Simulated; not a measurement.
Starting structure for the (112) surface of silicon, 1 pair of surface atoms bonded, no caps (bottom of the slab: built like the top, H on every dangling bond, free).

```yaml
crystal:
  lattice:
    - [7.73575, 0.00000, 0.00000]
    - [0.00000, 9.47432, 0.00000]
    - [0.00000, 0.00000, 29.00000]
  atoms:
    - { symbol: Si, position: [0.10077, 0.00000, 0.32638] }
    - { symbol: Si, position: [0.39923, 0.00000, 0.32638] }
    - { symbol: Si, position: [0.00000, 0.25000, 0.32638] }
    - { symbol: Si, position: [0.50000, 0.25000, 0.32638] }
    - { symbol: Si, position: [0.25000, 0.33333, 0.36488] }
    - { symbol: Si, position: [0.75000, 0.33333, 0.36488] }
    - { symbol: Si, position: [0.25000, 0.58333, 0.36488] }
    - { symbol: Si, position: [0.75000, 0.58333, 0.36488] }
    - { symbol: Si, position: [0.50000, 0.66667, 0.40338] }
    - { symbol: Si, position: [0.00000, 0.66667, 0.40338] }
    - { symbol: Si, position: [0.50000, 0.91667, 0.40338] }
    - { symbol: Si, position: [0.00000, 0.91667, 0.40338] }
    - { symbol: Si, position: [0.75000, 0.00000, 0.44188] }
    - { symbol: Si, position: [0.25000, 0.00000, 0.44188] }
    - { symbol: Si, position: [0.75000, 0.25000, 0.44188] }
    - { symbol: Si, position: [0.25000, 0.25000, 0.44188] }
    - { symbol: Si, position: [0.00000, 0.33333, 0.48038] }
    - { symbol: Si, position: [0.50000, 0.33333, 0.48038] }
    - { symbol: Si, position: [0.00000, 0.58333, 0.48038] }
    - { symbol: Si, position: [0.50000, 0.58333, 0.48038] }
    - { symbol: Si, position: [0.25000, 0.66667, 0.51889] }
    - { symbol: Si, position: [0.75000, 0.66667, 0.51889] }
    - { symbol: Si, position: [0.25000, 0.91667, 0.51889] }
    - { symbol: Si, position: [0.75000, 0.91667, 0.51889] }
    - { symbol: Si, position: [0.50000, 0.00000, 0.55739] }
    - { symbol: Si, position: [0.00000, 0.00000, 0.55739] }
    - { symbol: Si, position: [0.50000, 0.25000, 0.55739] }
    - { symbol: Si, position: [0.00000, 0.25000, 0.55739] }
    - { symbol: Si, position: [0.75000, 0.33333, 0.59589] }
    - { symbol: Si, position: [0.25000, 0.33333, 0.59589] }
    - { symbol: Si, position: [0.75000, 0.58333, 0.59589] }
    - { symbol: Si, position: [0.25000, 0.58333, 0.59589] }
    - { symbol: Si, position: [0.00000, 0.66667, 0.63439] }
    - { symbol: Si, position: [0.50000, 0.66667, 0.63439] }
    - { symbol: Si, position: [0.00000, 0.91667, 0.63439] }
    - { symbol: Si, position: [0.50000, 0.91667, 0.63439] }
    - { symbol: Si, position: [0.25000, 0.00000, 0.67289] }
    - { symbol: Si, position: [0.75000, 0.00000, 0.67289] }
    - { symbol: Si, position: [0.25000, 0.25000, 0.67289] }
    - { symbol: Si, position: [0.75000, 0.25000, 0.67289] }
    - { symbol: Si, position: [0.50000, 0.33333, 0.71140] }
    - { symbol: Si, position: [0.00000, 0.33333, 0.71140] }
    - { symbol: Si, position: [0.60077, 0.58333, 0.72174] }
    - { symbol: Si, position: [0.89923, 0.58333, 0.70105] }
    - { symbol: H, position: [0.04569, 0.94375, 0.28109] }
    - { symbol: H, position: [0.45431, 0.94375, 0.28109] }
    - { symbol: H, position: [0.00000, 0.30207, 0.27826] }
    - { symbol: H, position: [0.50000, 0.30207, 0.27826] }
    - { symbol: H, position: [0.25000, 0.63540, 0.31676] }
    - { symbol: H, position: [0.75000, 0.63540, 0.31676] }
```

Level of theory: PBE (plane waves to 420 eV, PAW).

Model: 50-atom slab, 12.9 Å thick at the start with caps and adatoms (thin: gaps and levels are the slab's own), 4x3x1 mesh, Fermi-Dirac 0.025 eV, dipole correction, 4 atoms held, the rest relaxed; no symmetry held; no spin, no spin-orbit, no U. Held atoms (counted from 1): 21, 22, 23, 24.

Task: Which atoms move most when this structure relaxes, how far, and what energy is gained?

Result: the energy falls by 2.48 eV. In PBE it is, or lies within 0.01 eV a 1x1 cell of, the lowest of the 2 structures of its composition computed so far; larger cells were not tried. Moves over a fifth of the largest (Å, atoms counted from 1):

```json
[
 {"atom": "Si41", "Δx": "0.17", "Δy": "0.22", "Δz": "-0.63"},
 {"atom": "Si44", "Δx": "-0.15", "Δy": "-0.49", "Δz": "-0.30"},
 {"atom": "Si37", "Δx": "0.00", "Δy": "0.22", "Δz": "-0.51"},
 {"atom": "Si38", "Δx": "-0.04", "Δy": "-0.23", "Δz": "0.39"},
 {"atom": "Si43", "Δx": "-0.11", "Δy": "0.01", "Δz": "-0.37"},
 {"atom": "H45", "Δx": "-0.16", "Δy": "-0.21", "Δz": "0.27"},
 {"atom": "H46", "Δx": "0.14", "Δy": "-0.20", "Δz": "0.28"},
 {"atom": "Si40", "Δx": "0.11", "Δy": "-0.28", "Δz": "0.08"},
 {"atom": "Si42", "Δx": "-0.05", "Δy": "-0.08", "Δz": "0.20"},
 {"atom": "Si35", "Δx": "-0.15", "Δy": "0.05", "Δz": "0.07"},
 {"atom": "Si1", "Δx": "-0.07", "Δy": "0.07", "Δz": "0.12"},
 {"atom": "Si2", "Δx": "0.05", "Δy": "0.07", "Δz": "0.12"},
 {"atom": "Si39", "Δx": "-0.06", "Δy": "0.13", "Δz": "0.01"}
]
```

Path of the relaxation:

```tsv
step	E − E_final (eV)	largest force component (eV/Å)
1	2.484	2.545
2	1.001	1.052
4	0.375	0.328
5	0.281	0.218
7	0.069	0.383
8	0.030	0.196
11	0.001	0.033
12	0.000	0.013
```
